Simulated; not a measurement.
Carrier properties of AlAs under load (space group I-4m2)

Consider the following.

```yaml
crystal:
  lattice:
    - [0.00000, 2.82818, 2.87308]
    - [2.82818, 0.00000, 2.87308]
    - [2.82818, 2.82818, 0.00000]
  atoms:
    - { symbol: Al, position: [0.00000, 0.00000, 0.00000] }
    - { symbol: As, position: [0.75000, 0.75000, 0.75000] }
```

The numbers are results of r2SCAN with spin-orbit coupling, rigid bands (plane waves, PAW), not measurements. Condition of this run: uniaxial stress zz = -1 GPa (compression positive) (the target of the relaxation). How the cell was made: cell and atoms relaxed with r2SCAN, then loaded as said.

- band gap = 1.67 eV
- electron conductivity mass (300 K, dilute) = 0.39 (x), 0.39 (y), 0.26 (z) mₑ
- hole conductivity mass (300 K, dilute) = 0.55 (x), 0.55 (y), 0.67 (z) mₑ
- effective density of states N_c (300 K) = 1.2e19 cm⁻³
- effective density of states N_v (300 K) = 1.2e19 cm⁻³
- density-of-states mass, electrons = 0.60 mₑ
- density-of-states mass, holes = 0.61 mₑ
- Seebeck coefficient, n-type 1e19 cm⁻³, 300 K = -242 μV/K
- best n-type power factor at 300 K for τ = 10 fs (best axis; densities from 1e16 to 1e21 cm⁻³ tried, whether or not they can be reached) = 7.4 μW/(cm·K²) at 3e19 cm⁻³
- Seebeck coefficient, p-type 1e19 cm⁻³, 300 K = 293 μV/K

Rigid bands; masses and Seebeck coefficients take one relaxation time τ for all states and one kind of carrier; polarons and phonon drag are left out.
